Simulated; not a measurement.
Take HfSi2 (space group Cmcm, No. 63; a = 3.6503 Å, b = 14.3497 Å, c = 3.6352 Å) as the base.

Now apply this change: every Si is replaced by Ge, then cell and atoms are relaxed.

Levels (PAW): PBEsol (420 eV, no spin-orbit coupling); PBEsol+SOC (420 eV, spin-orbit coupling included).

The geometry is relaxed with PBEsol.

| Property | Result |
|---|---|
| PBEsol pressure | 0.0 GPa |

With PBEsol+SOC at the same geometry, the pressure goes from zero to -0.1 GPa.

Single points use the geometry relaxed with PBEsol. Differences between runs with and without spin-orbit coupling are approximate. Stability against distortions was not tested. The runs without spin-orbit coupling are not spin-polarised.
